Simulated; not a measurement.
Consider Mg3Sb2 (space group P-3m1, No. 164).

```xyz
5
Lattice="4.5669 0.0000 0.0000 -2.2835 3.9551 0.0000 0.0000 0.0000 7.2470" Properties=species:S:1:pos:R:3 pbc="T T T"
Sb     0.0000     2.6367     1.6577
Sb     2.2835     1.3184     5.5893
Mg     0.0000     0.0000     0.0000
Mg     0.0000     2.6367     4.5913
Mg     2.2835     1.3184     2.6557
```

The other end (x = 1) is Na$_{3}$Sb$_{2}$ (space group P-3m1, No. 164; a hypothetical phase, not in the database extracts checked): 32.48 Å³/atom, gap zero; this end may not be an ambient phase.

Method: r2SCAN, PAW, 500 eV (no SOC).

Na replaces a fraction x of Mg; each row is one arrangement (x, atoms in the cell, starting space group or random), fully relaxed.

One change was made to it. Results:

```
quantity                          base    after
-----------------------------  -------  -------
band gap                       0.61 eV     zero
shortest interatomic distance  2.819 Å  2.853 Å
```

Question: Which of these changes matches the shifts?
A) x(Na) = 0.167, 10 atoms, Pm
B) x(Na) = 0.167, 10 atoms, P-3m1
C) x(Na) = 0.5, 10 atoms, P3m1
D) x(Na) = 0.5, 10 atoms, C2/m

Answer: D, x(Na) = 0.5, 10 atoms, C2/m. For comparison, the shortest interatomic distance in the other runs: x(Na) = 0.167, 10 atoms, Pm gives 2.799 Å; x(Na) = 0.5, 10 atoms, P3m1 gives 2.880 Å; x(Na) = 0.167, 10 atoms, P-3m1 gives 2.804 Å.

Each cell is one ordered arrangement of few atoms, which overstates ordering effects compared with a random alloy. Spin-orbit coupling, missing from the scalar runs, can matter with Sb. Whether these cells are dynamically stable was not tested. The final runs are not spin-polarised. An odd electron count without spin: Na3Mg3Sb4, Na3Sb2 and NaMg5Sb4. Na3Sb2 changed shape or symmetry markedly on relaxing and may have left the parent's structure type. Under x(Na) = 0.5, 10 atoms, P3m1 the cell changed shape so far that it is another structure. Under x(Na) = 0.5, 10 atoms, C2/m the cell also changed shape markedly and may have left the parent's structure type, so its shortest distance reflects more than the swap of Na for Mg.
